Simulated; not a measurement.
Hf on the Si site in silicon (start: the Si site; 64-site cell, 2×2×2 shifted sampling), impurity bounded by its compound with the host (Δμ(Si) = 0.00 eV, Δμ(Hf) = -1.63 eV, bounded by HfSi (Pnma); HfSi₂, the silicide that coexists with silicon, was left out: it would lower Δμ(Hf) and so raise the formation energy). The numbers are results of PBE, PAW (plane waves to 420 eV), not measurements. In charge state 0 (not spin-polarised) the formation energy is 4.10 eV. The crystal has 4.89 × 10^22 Si sites per cm³.

Question: Estimate the concentration at 1300 K for these chemical potentials in the dilute limit, leaving out vibrational entropy and degeneracy.

Answer: kT = 0.1120 eV; c = N exp(−E_f / kT) = 4.89 × 10^22 × exp(−36.6) ≈ 6 × 10^6 cm^-3. An error of 0.2 eV in E_f moves this by a factor of 6.
